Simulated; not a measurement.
Abridged output:

```
Relaxation: its limit of steps is 50 (relax.max_steps)
Pseudopotential: Zn, paw, valence charge 12
Pseudopotential: S, paw, valence charge 6
Crystal: 2 atoms, lattice volume = 39.920 Å³
Basis set: ecut = 420 eV, 749 PW (Γ), exchange–correlation on 54×54×54 points (8 copies of the dense FFT grid, shifted against one another)
Bands: 13, of which v1, the nominal top of the filled ones, is band 9 counted from 1 (8 counted from 0)
Symmetry: 8 space group operations
k-points: 102 of 1000 (time reversal used)
Functional: x = pbe(κ = 0.804, μ = 0.2195149727645171), c = pbe(β = 0.06672455060314922)
SCF iter   1: F=—  HF=-4222.732900 eV  |F-HF|=—  |Δ(HF+E_count)|=         —  Δρ=6.04e-4  dr2=1.95e-4  ethr=1.77e-3  ⟨swp⟩=5.2  Hψ=7705  notcnv=0
SCF iter   2: F=—  HF=-4222.733135 eV  |F-HF|=—  |Δ(HF+E_count)|=   2.35e-4  Δρ=5.04e-4  dr2=4.67e-5  ethr=1.08e-6  ⟨swp⟩=2.5  Hψ=3267  notcnv=0
SCF 1 converged in 7 iterations: F = -4222.733179 eV  dr2 = 6.34e-11
relax step   1: F+E_penalty+E_count = -4222.73317892 eV  Δ(F+E_penalty+E_count) = +0.000e0 eV  max|allowed force component| = 1.110e-16 eV/Å  Δτ_max = 0.0000 Å  (7 SCF iters, accepted)
SCF converged after 7 iterations
Free energy (F): -4222.733179 eV
Internal energy: -4222.733179 eV  (E = F + TS)
E sigma→0 (E₀):  -4222.733179 eV
Fermi energy:    6.711583 eV
--- Forces (eV/Å), atoms counted from 1 ---
  atom   1  Zn     0.00000000     0.00000000     0.00000000
  atom   2  S     -0.00000000     0.00000000     0.00000000
--- Stress (GPa, compression-positive) ---
        0.584076      -0.000000       0.000000
       -0.000000       0.584076       0.000000
        0.000000       0.000000       0.986449
  P = ⅓ Tr σ = 0.7182 GPa (7.182 kbar)
--- Relaxed structure (1 steps of the walk, 1 accepted, 0 SCFs on fresh bases) ---
  atoms:
    - { symbol: Zn, position: [0.0, 0.0, 0.0] }
    - { symbol: S, position: [0.24999999999999997, 0.24999999999999997, 0.25] }
```

Q: What was computed, and what are the main results?

A: ZnS, 2 atoms in the cell, with Kohn–Sham DFT with the PBE functional, run with PAW and 420 eV plane waves, no SOC. The last SCF converged to F = -4222.733179 eV, or -2111.3666 eV per atom, at a pressure of 0.72 GPa. The total energy compares only with runs of the same code, potentials and settings.

The cells carry an imposed strain or load. Stability against distortions was not tested. The cell was made from ZnS in the zinc blende structure (space group F-43m, No. 216) by this change: uniaxial strain ε_zz = −1.00 %.

Keys are those of the program.
